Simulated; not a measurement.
Starting structure for a cell of 66 Å² of the (100) surface of germanium (2x1 monohydride; a constructed slab, bottom: dihydride, held), relaxed from a rattled start.

```xyz
44
Lattice="8.1459 0.0000 0.0000 0.0000 8.1459 0.0000 0.0000 0.0000 31.5000" Properties=species:S:1:pos:R:3 pbc="T T T"
Ge     2.0365     0.0000    10.5506
Ge     2.0365     4.0729    10.5506
Ge     6.1094     0.0000    10.5506
Ge     6.1094     4.0729    10.5506
Ge     2.0365     2.0365    11.9906
Ge     2.0365     6.1094    11.9906
Ge     6.1094     2.0365    11.9906
Ge     6.1094     6.1094    11.9906
Ge    -0.0190     2.0365    13.4171
Ge    -0.0190     6.1094    13.4171
Ge     4.0920     2.0365    13.4171
Ge     4.0920     6.1094    13.4171
Ge    -0.0367     0.0000    14.8481
Ge    -0.0367     4.0729    14.8481
Ge     4.1096     0.0000    14.8481
Ge     4.1096     4.0729    14.8481
Ge     2.0662     0.0446    16.2043
Ge     1.9956     4.1095    16.1632
Ge     6.1534    -0.0536    16.4211
Ge     6.1084     4.0105    16.3596
Ge     2.0392     2.0501    17.5213
Ge     1.9811     6.1194    17.5471
Ge     6.1212     2.0744    17.7704
Ge     6.1221     6.1706    17.8380
Ge     0.0828     2.0741    19.1686
Ge     0.1682     6.0921    19.0819
Ge     3.9441     2.0142    19.1947
Ge     3.9593     6.0279    19.0962
Ge     0.8176     0.0340    20.3864
Ge     0.7733     4.0952    20.4418
Ge     3.3434     0.0128    20.4136
Ge     3.2866     4.1257    20.3058
H      3.2426     0.0000     9.5455
H      3.2426     4.0729     9.5455
H      0.8304     0.0000     9.5455
H      0.8304     4.0729     9.5455
H      7.3155     0.0000     9.5455
H      7.3155     4.0729     9.5455
H      4.9033     0.0000     9.5455
H      4.9033     4.0729     9.5455
H      0.3250    -0.0762    21.7594
H      0.2797     4.2003    21.8327
H      3.7616     0.0294    21.8407
H      3.7988     4.0555    21.9093
```

The numbers are results of PBE (plane waves to 420 eV, PAW), not measurements.

Model: 44-atom slab, 12.4 Å thick at the start with caps and adatoms (thin: gaps and levels are the slab's own), 3x3x1 mesh, Fermi-Dirac 0.01 eV, dipole correction, 24 atoms held, the rest relaxed; no symmetry held; no spin, no spin-orbit, no U. Held atoms (counted from 1): 1, 2, 3, 4, 5, 6, 7, 8, 9, 10, 11, 12, 13, 14, 15, 16, 33, 34, 35, 36, 37, 38, 39, 40.

Question: Which atoms move most when this structure relaxes, how far, and what energy is gained?

Answer: the energy falls by 0.74 eV. Moves over a fifth of the largest (Å, atoms counted from 1):

| atom | Δx | Δy | Δz |
|---|---|---|---|
| H41 | -0.09 | 0.07 | 0.12 |
| H42 | -0.04 | -0.12 | 0.05 |
| Ge32 | 0.01 | -0.05 | 0.11 |
| Ge28 | -0.01 | 0.08 | 0.06 |
| Ge23 | -0.01 | -0.04 | 0.08 |
| H43 | 0.07 | -0.03 | 0.04 |
| Ge19 | -0.04 | 0.06 | -0.05 |
| Ge26 | -0.04 | 0.02 | 0.07 |
| Ge20 | 0.00 | 0.06 | 0.02 |
| Ge18 | 0.04 | -0.03 | 0.02 |
| Ge22 | 0.06 | -0.01 | 0.02 |
| Ge24 | -0.01 | -0.06 | 0.02 |
| Ge25 | 0.04 | -0.04 | -0.01 |
| Ge29 | -0.04 | -0.03 | 0.03 |
| Ge17 | -0.03 | -0.04 | -0.02 |
| Ge21 | 0.00 | -0.01 | 0.05 |
| Ge27 | 0.00 | 0.02 | -0.04 |
| Ge31 | -0.04 | -0.01 | 0.00 |
| H44 | 0.04 | 0.02 | -0.03 |

Path of the relaxation:

| step | E − E_final (eV) | largest force component (eV/Å) |
|---|---|---|
| 1 | 0.741 | 2.137 |
| 2 | 0.068 | 0.414 |
| 3 | 0.001 | 0.031 |
| 4 | 0.000 | 0.005 |
